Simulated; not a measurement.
# Lu, response to strain

Take Lu in the hcp (Mg type) structure (space group P6_3/mmc, No. 194; relaxed with 0.1 eV smearing) as the base.

```yaml
crystal:
  lattice:
    - [3.50616, 0.00000, 0.00000]
    - [-1.75308, 3.03643, 0.00000]
    - [0.00000, 0.00000, 5.48202]
  atoms:
    - { symbol: Lu, position: [0.66667, 0.33333, 0.75000] }
    - { symbol: Lu, position: [0.33333, 0.66667, 0.25000] }
```

Cartesian axes are those of the cell as printed.

Strains are applied to the cell and any free atomic positions relax.

Computed with PBE, no spin-orbit coupling.

Notes on the quantities. energy relative to the base: free energy F.

```csv
variant,energy relative to the base,volume per atom
base,0 meV/atom,29.18 Å³
tensor shear ε_xz = +0.57 %,+0.4 meV/atom,29.18 Å³
tensor shear ε_xz = +1.14 %,+1.5 meV/atom,29.18 Å³
tensor shear ε_xz = +0.29 %,+0.1 meV/atom,29.18 Å³
tensor shear ε_xz = +2.00 %,+4.5 meV/atom,29.17 Å³
tensor shear ε_xz = +1.71 %,?,29.17 Å³
tensor shear ε_xz = +1.43 %,+2.3 meV/atom,29.18 Å³
tensor shear ε_xz = +0.86 %,+0.8 meV/atom,29.18 Å³
```

Q: Some entries are withheld; estimate them.

A: 
- tensor shear ε_xz = +1.71 %, energy relative to the base: +3.3 meV/atom

Whether these cells are dynamically stable was not tested.
